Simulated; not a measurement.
The reference is IrO2 in the rutile structure (space group P4_2/mnm, No. 136; a = 4.488 Å, c = 3.162 Å). Axes: x, y, z lie along a, b, c of the conventional cell.

Structures relaxed with DFT with r2SCAN, PAW potentials and a 500 eV plane-wave cutoff, no spin-orbit coupling, earlier PAW set.

Base:

Simulated powder pattern, Cu Kα1, λ = 1.54056 Å (kinematic, ideal powder, no thermal factors, no anomalous dispersion; the 14 strongest lines at most, above 2 %, up to 2θ = 90°):

| 2θ (°) | I/Imax (%) | hkl |
|---|---|---|
| 28.10 | 100 | (110) |
| 34.68 | 98 | (101) |
| 40.15 | 29 | (200) |
| 54.08 | 70 | (211) |
| 58.09 | 15 | (220) |
| 58.32 | 8.3 | (002) |
| 65.75 | 17 | (310) |
| 65.96 | 19 | (112) |
| 69.45 | 19 | (301) |
| 73.17 | 11 | (202) |
| 83.38 | 17 | (321) |
| 86.72 | 4.6 | (400) |
| 86.92 | 10 | (222) |

After one change:

Simulated powder pattern, Cu Kα1, λ = 1.54056 Å (kinematic, ideal powder, no thermal factors, no anomalous dispersion; the 14 strongest lines at most, above 2 %, up to 2θ = 90°):

```json
[
 {"2θ (°)": "27.81", "I/Imax (%)": "100"},
 {"2θ (°)": "34.32", "I/Imax (%)": "98"},
 {"2θ (°)": "39.73", "I/Imax (%)": "29"},
 {"2θ (°)": "53.49", "I/Imax (%)": "70"},
 {"2θ (°)": "57.45", "I/Imax (%)": "15"},
 {"2θ (°)": "57.68", "I/Imax (%)": "8.4"},
 {"2θ (°)": "65.00", "I/Imax (%)": "17"},
 {"2θ (°)": "65.21", "I/Imax (%)": "19"},
 {"2θ (°)": "68.65", "I/Imax (%)": "19"},
 {"2θ (°)": "72.32", "I/Imax (%)": "11"},
 {"2θ (°)": "82.35", "I/Imax (%)": "17"},
 {"2θ (°)": "85.63", "I/Imax (%)": "4.6"},
 {"2θ (°)": "85.83", "I/Imax (%)": "10"}
]
```

Which of these changes matches the shifts?
A) isotropic strain +1.02 %
B) isotropic strain −0.58 %
C) strain tensor (xx, yy, zz, yz, xz, xy) = (+0.57, −0.59, −1.46, −0.62, −0.98, +0.79) %
D) strain tensor (xx, yy, zz, yz, xz, xy) = (−0.10, +0.26, −0.50, +0.96, +0.78, −0.92) %

A, isotropic strain +1.02 %. Its volume per atom is 10.94 Å³ against 10.61 Å³, and its space group is P4_2/mnm (No. 136).

Stability against distortions was not tested. No Hubbard U is applied, and correlation can decide whether such a compound is a metal. The final runs are not spin-polarised.
